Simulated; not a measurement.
Checking a run of the unnamed code on MoIr (Pmma, 4 atoms in the cell). The aim is a self-consistent single point with DFT, PBEsol, plane waves, default PAW files made with PBE.

Cell that was meant: a = 4.4290 Å, b = 2.7520 Å, c = 4.8040 Å, α = 90.00°, β = 90.00°, γ = 90.00°.

Part of the input:

```yaml
crystal:
  lattice:
    - [8.369597, 0.000000, 0.000000]
    - [0.000000, 5.200526, 0.000000]
    - [0.000000, 0.000000, 9.078244]
  atoms:
    - { symbol: Ir, position: [0.250000, 0.500000, 0.667000] }
    - { symbol: Ir, position: [0.750000, 0.500000, 0.333000] }
```

Output (repeated stretches shortened):

```
WARN basis.ecutwfc = 420 eV, the default
WARN dft: RAYON_NUM_THREADS=1 ignored (pool sized by the plan → 1); use --threads N
   [... lines left out ...]
PAW frozen core: Mo, regenerated for the run's functional, and the local potential with it
Initial density: superposition of atomic densities (neutral atoms: chi_scale 0, normalization atom), corrected by the library's trained network
Initial wavefunctions: pseudopotential atomic-orbital guess
Eigensolver: davidson
Functional: x = pbesol(κ = 0.804, μ = 0.12345679012345678), c = pbesol(β = 0.046)
SCF iter   1: F=—  HF=-33356.098507 eV  |F-HF|=—  |Δ(HF+E_count)|=         —  Δρ=4.61e-2  dr2=3.66e1  ethr=1.77e-3  ⟨swp⟩=4.1  Hψ=4879  notcnv=0
all-band conjugate gradients solve this SCF's bands
preconditioner: auto → LDOS
SCF iter   2: F=—  HF=-33355.922921 eV  |F-HF|=—  |Δ(HF+E_count)|=   1.76e-1  Δρ=3.67e-2  dr2=1.71e1  ethr=1.77e-3  ⟨swp⟩=1.0  Hψ=2070  notcnv=0
   [... lines left out ...]
SCF iter  17: F=—  HF=-33355.770966 eV  |F-HF|=—  |Δ(HF+E_count)|=   4.16e-8  Δρ=7.31e-6  dr2=1.57e-7  ethr=1.61e-10  ⟨swp⟩=3.3  Hψ=5183  notcnv=0
SCF iter  18: F=-33355.770966 eV  HF=-33355.770966 eV  |F-HF|=3.99e-9  |Δ(HF+E_count)|=   1.66e-9  Δρ=9.22e-7  dr2=2.27e-9  ethr=1.61e-10  ⟨swp⟩=2.4  Hψ=5449  notcnv=0
SCF 1, on 38 bands, converged in 18 iterations: F = -33355.770966 eV; the run's SCF on all bands comes behind
The result of the SCF on 38 bands, without a stress, told ahead of the SCF on all bands, whose result is the run's:
Free energy (F): -33355.770966 eV
Internal energy: -33353.760023 eV  (E = F + TS)
E sigma→0 (E₀):  -33354.765494 eV
Entropy (-TS):   -2.010944 eV (-502.736 meV/atom)
Fermi energy:    -0.502188 eV
--- Forces (eV/Å), atoms counted from 1 ---
  atom   1  Ir     0.00000000     0.00000000     0.17924965
  atom   2  Ir    -0.00000000     0.00000000    -0.17924965
  atom   3  Mo     0.00000000     0.00000000    -0.07904463
  atom   4  Mo    -0.00000000     0.00000000     0.07904463
Of that result alone: the bands leave out some 8.096e-2 electrons a cell, over the threshold 1e-3 (scf.eigensolver.empty_state_threshold) …
Crystal: 4 atoms, lattice volume = 395.142 Å³
   [... lines left out ...]
preconditioner: auto → LDOS
Free energy (F): -33355.779129 eV
Fermi energy:    -0.509921 eV
   [... lines left out ...]
  atom   4  Mo    -0.00000000     0.00000000     0.07556816
--- Stress (GPa, compression-positive) ---
       -2.953878      -0.000000      -0.000000
       -0.000000      -2.654209      -0.000000
       -0.000000      -0.000000      -2.806360
  P = ⅓ Tr σ = -2.8048 GPa (-28.048 kbar)
  The stress holds the Pulay correction. Without it, at fixed plane waves, as pw.x and ABINIT print it: P = -2.8088 GPa
```

### Question
Can these results be used? Check the input.

### Answer
The run is not sound. The fault is this: lattice typed in bohr, read as angstrom. Bohr and ångström differ by a factor of 1.89; the cell that the program reads is then far too large or far too small. To fix it, give the lengths in the unit that the key or card expects. The run converged in 27 iterations without an error; against the sound input the free energy rises by 9.66 eV/atom, the pressure moves little (-2.84 to -2.80 GPa) and the largest force goes from 0.695 to 0.176 eV/Å.

The sound input it was made from differs as follows (other fixes are possible):
```diff
-    - [8.369597, 0.000000, 0.000000]
-    - [0.000000, 5.200526, 0.000000]
-    - [0.000000, 0.000000, 9.078244]
+    - [4.429000, 0.000000, 0.000000]
+    - [0.000000, 2.752000, 0.000000]
+    - [0.000000, 0.000000, 4.804000]
```

With that input, the run converged in 6 iterations: free energy E − TS (on the zero of these files) -33394.4049 eV; Fermi level (on the code's own zero) 23.24 eV; pressure -2.84 GPa; largest force (vector length) 0.695 eV/Å (DFT, PBEsol, plane waves, default PAW files made with PBE).

On the sound input: the starting cell comes from a database of published, mostly measured structures (it also holds non-ambient and calculated ones), without a prior relaxation at this level. Spin-orbit coupling is off. Spin polarisation is off. The unnamed code's pressure includes its estimate of the finite-basis (Pulay) stress.

Keys are those of the unnamed code.
